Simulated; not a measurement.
Al (fcc), Σ17 (223) [1-10] symmetric tilt. One Zn atom replaces one Al atom in a bicrystal of 32 atoms (one solute to 34 Å² of one boundary, a high coverage); atoms relaxed, cell held. Energies count from the site farthest from both boundaries, which lies only 3.9 Å away; negative means that the solute is drawn to the site. The cell is neutral. k-points: Γ-centred 3×11×2 mesh; occupations: Fermi-Dirac, 0.10 eV; spin polarisation not allowed. No spin-orbit coupling.

Sites tried, by distance from the nearest boundary plane (Å): 0.05, 0.34, 0.89, 1.37.

Problem. Does Zn segregate by the program with PBE, and with what energy at each site?

Solution. 0.05 Å: 0.02 eV; 0.34 Å: 0.00 eV; 0.89 Å: 0.01 eV; 1.37 Å: -0.04 eV. No site tried binds it by more than 0.05 eV.
